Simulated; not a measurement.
(CaS)6/(AgBr)6 rock salt (001) superlattice on CaS, space group P4/nmm.

```
CELL_PARAMETERS angstrom
      4.03887     0.00000     0.00000
      0.00000     4.03887     0.00000
      0.00000     0.00000    35.35589
ATOMIC_POSITIONS crystal
  Ca 0.00000 0.00000 0.00165
  S  0.50000 0.50000 0.00368
  Ca 0.50000 0.50000 0.08382
  S  0.00000 0.00000 0.08328
  Ca 0.00000 0.00000 0.16418
  S  0.50000 0.50000 0.16439
  Ca 0.50000 0.50000 0.24518
  S  0.00000 0.00000 0.24498
  Ca 0.00000 0.00000 0.32555
  S  0.50000 0.50000 0.32609
  Ca 0.50000 0.50000 0.40771
  S  0.00000 0.00000 0.40569
  Ag 0.00000 0.00000 0.47820
  Br 0.50000 0.50000 0.49291
  Ag 0.50000 0.50000 0.58004
  Br 0.00000 0.00000 0.57582
  Ag 0.00000 0.00000 0.66009
  Br 0.50000 0.50000 0.66297
  Ag 0.50000 0.50000 0.74928
  Br 0.00000 0.00000 0.74639
  Ag 0.00000 0.00000 0.82932
  Br 0.50000 0.50000 0.83354
  Ag 0.50000 0.50000 0.93117
  Br 0.00000 0.00000 0.91646
```

All values below come from PBE (plane waves to 420 eV, PAW). Spin–orbit coupling is left out; PBE gaps are too small against experiment. Its k-point mesh 6×6×1, Fermi–Dirac width 0.01 eV.

Problem. List the levels next to the gap at Γ of this cell's own (folded) zone, from the top of the valence band (the table ends after a fixed count of bands, which can cut a degenerate set).

Solution. 
| band | E − E_v (eV) |
|---|---|
| v4 | -1.098 |
| v3 | -1.098 |
| v2 | -0.989 |
| v1 | -0.989 |
| c1 | 0.804 |
| c2 | 1.390 |
| c3 | 1.477 |
| c4 | 1.662 |
